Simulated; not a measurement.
Consider a 16-atom supercell of SrO in the rock salt structure (space group Fm-3m, No. 225; a = 5.160 Å) at its relaxed geometry.

The values are results of r2SCAN/PAW, spin-orbit coupling left out, not measurements.

Base values:

* **Pressure**: 0.0 GPa

The change: one Sr atom is replaced by Be, atoms relaxed at fixed cell, starting from a slightly rattled geometry.

Task: Predict the new pressure.

Result: The pressure goes from zero to -2.4 GPa.

Task: What does the calculation give for the shift of the substituted atom off its lattice site after the change?

Result: The shift of the substituted atom off its lattice site comes out as 1.23 Å.

The cell is small, so the values are those of an ordered compound at a high defect concentration; dilute-limit values will differ. Seeded moments were not kept for Be on a Sr site. The defect cell is spin-polarised and ends with 0.0 μB.
